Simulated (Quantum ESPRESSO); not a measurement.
Input and output of a self-consistent single point for PbTe (I4mm, 2 atoms in the cell) (Quantum ESPRESSO).

Computed with PBE, GBRV 1.5 ultrasoft (PBE) pseudopotentials (plane waves; Quantum ESPRESSO).

```xyz
2
Lattice="0.0000 3.2203 3.2203 3.2203 0.0000 3.2203 3.2203 3.2203 0.0000" Properties=species:S:1:pos:R:3 pbc="T T T"
Te     3.2203     3.2203     3.2703
Pb     0.0000     0.0000     0.0000
```

Reference input (self-consistent single point, DFT, PBE, plane waves, GBRV 1.5 ultrasoft (PBE) pseudopotentials): ecutwfc = 40 Ry; ecutrho = 200 Ry; occupations = smearing; smearing = fd; degauss = 0.0036749 Ry; potentials = {Te: te_pbe_v1.uspp.F.UPF, Pb: pb_pbe_v1.uspp.F.UPF}; K_POINTS = automatic 6 6 6 0 0 0; conv_thr = 1e-09 Ry; mixing_beta = 0.7. This run's input differs from it in these lines:

```diff
@@ -29,3 +29,3 @@
 K_POINTS automatic
-6 6 6  0 0 0
+5 5 5  1 1 1
 CELL_PARAMETERS angstrom
```

Output (repeated stretches shortened):

```
     Self-consistent Calculation

     iteration #  1     ecut=    40.00 Ry     beta= 0.70

     Threshold (ethr) on eigenvalues was too large:
     Diagonalizing with lowered threshold

     negative rho (up, down):  1.642E-02 0.000E+00

     total energy              =    -190.70257373 Ry
     estimated scf accuracy    <       0.03257839 Ry

     iteration #  2     ecut=    40.00 Ry     beta= 0.70

     negative rho (up, down):  1.676E-02 0.000E+00

     total energy              =    -190.71105118 Ry
     estimated scf accuracy    <       0.01390233 Ry

     iteration #  3     ecut=    40.00 Ry     beta= 0.70

     negative rho (up, down):  1.673E-02 0.000E+00

     total energy              =    -190.71428099 Ry
     estimated scf accuracy    <       0.00020294 Ry

   [... 5 blocks of this kind left out ...]

     iteration #  9     ecut=    40.00 Ry     beta= 0.70

     negative rho (up, down):  1.688E-02 0.000E+00

     total energy              =    -190.71434712 Ry
     estimated scf accuracy    <       0.00000001 Ry

     iteration # 10     ecut=    40.00 Ry     beta= 0.70

     negative rho (up, down):  1.688E-02 0.000E+00
     End of self-consistent calculation

     the Fermi energy is     7.9733 ev

!    total energy              =    -190.71434712 Ry
     estimated scf accuracy    <          2.4E-10 Ry
     smearing contrib. (-TS)   =      -0.00000088 Ry
     internal energy E=F+TS    =    -190.71434624 Ry

     convergence has been achieved in  10 iterations

     negative rho (up, down):  1.688E-02 0.000E+00

     Forces acting on atoms (cartesian axes, Ry/au):

     atom    1 type  1   force =     0.00000000    0.00000000   -0.00147587
     atom    2 type  2   force =     0.00000000    0.00000000    0.00147587

     Total force =     0.002087     Total SCF correction =     0.000003

     negative rho (up, down):  1.688E-02 0.000E+00
          total   stress  (Ry/bohr**3)                   (kbar)     P=       24.80
   0.00016636  -0.00000000  -0.00000000           24.47       -0.00       -0.00
  -0.00000000   0.00016636   0.00000000           -0.00       24.47        0.00
   0.00000000  -0.00000000   0.00017313            0.00       -0.00       25.47

   JOB DONE.
```

The run converged in 10 iterations. Against the reference run the free energy is nearly the same (within 1 meV/atom), the pressure moves little (2.51 to 2.48 GPa), the largest force goes from 0.028 to 0.038 eV/Å and the gap on the mesh moves little (0.697 to 0.698 eV).

The starting cell has typed, rounded lattice constants, without a prior relaxation at this level. Its lattice was rescaled by up to half a per cent. One atom was moved a little off its site on purpose. Spin-orbit coupling is off. The shifted mesh does not hold Γ, so a gap read on it misses any band edge there.
